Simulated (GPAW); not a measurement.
Band structure of MnAs (P6_3/mmc, 4 atoms in the cell).

```xyz
4
Lattice="3.7074 0.0000 0.0000 -1.8537 3.2107 0.0000 0.0000 0.0000 5.6551" Properties=species:S:1:pos:R:3 pbc="T T T"
Mn     0.0000     0.0000     0.0000
Mn     0.0000     0.0000     2.8275
As     1.8537     1.0702     4.2413
As     0.0000     2.1405     1.4138
```
Moments meant for the start (each program seeds them in its own way; μB, in the order of the atoms Mn Mn As As): 4.0 4.0 0.0 0.0.

Computed with PBE, GPAW PAW datasets PBE (gpaw-data 1.0.1) (plane waves; GPAW).

Settings: spinpol = true; mode = pw; ecut = 850 eV; xc = PBE; kpts = 7 7 4; mesh shift (steps) = 0 0 0; occupations.name = fermi-dirac; occupations.width = 0.1 eV; nbands = -8; convergence.density = 1e-05 e/electron; symmetry.symmorphic = false; symmetry.tolerance = 0.0005; maxiter = 100; bandpath_npoints = 40.

The starting cell comes from a database of computed structures (which also holds hypothetical and non-ambient phases and stackings), without a prior relaxation at this level. Its lattice was rescaled by a random factor within 2.5 % of one. The magnetic order is the one reached from the typed start; others were not searched systematically.

Levels in eV from the Fermi level, bands 20 to 27 of the first spin channel:
| point | 20 | 21 | 22 | 23 | 24 | 25 | 26 | 27 |
|---|---|---|---|---|---|---|---|---|
| Γ | -1.75 | -0.34 | 0.53 | 0.53 | 1.53 | 2.97 | 2.97 | 3.78 |
| M | -2.07 | -2.06 | -1.80 | -1.56 | -0.44 | 1.19 | 3.28 | 4.76 |
| K | -1.96 | -1.96 | -1.60 | -0.40 | -0.40 | 0.38 | 0.38 | 3.00 |
| A | -2.51 | -0.98 | -0.98 | 2.10 | 2.10 | 2.10 | 2.10 | 5.54 |
| L | -2.22 | -1.87 | -1.87 | 0.52 | 0.52 | 1.42 | 1.42 | 4.14 |
| H | -2.10 | -1.44 | -1.44 | -1.43 | -1.43 | 2.86 | 2.86 | 5.63 |

Bands cross the Fermi level along this path, so the cell is metallic at this level.

The net moment of the cell came out as 6.12 μB.
